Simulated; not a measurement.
A geometry from early in the relaxation of a Pt slab with (111) faces (7 atoms a cell, 7 planes), at the in-plane lattice given.

```xyz
7
Lattice="2.7719 0.0000 0.0000 1.3859 2.4005 0.0000 0.0000 0.0000 31.0000" Properties=species:S:1:pos:R:3 pbc="T T T"
Pt     0.0000     0.0000     7.8018
Pt     1.3859     0.8002    10.1842
Pt     2.7719     1.6003    12.4871
Pt     0.0000     0.0000    14.7896
Pt     1.3859     0.8002    17.0922
Pt     2.7719     1.6003    19.3951
Pt     0.0000     0.0000    21.7775
```

Slab: 7 atoms; k 12x12x1, smearing 0.1 eV, dipole-corrected; one frame; held to the start's symmetry, so lower structures may exist; no spin, no spin-orbit, no U.

### Question
Which of the free atoms feel forces over three tenths of the largest in PBE, and what are they?

### Answer


```csv
atom,Fx (eV/Å),Fy,Fz
Pt2,0.00,0.00,-0.31
Pt6,0.00,0.00,0.31
Pt1,0.00,0.00,0.21
Pt7,0.00,0.00,-0.21
```
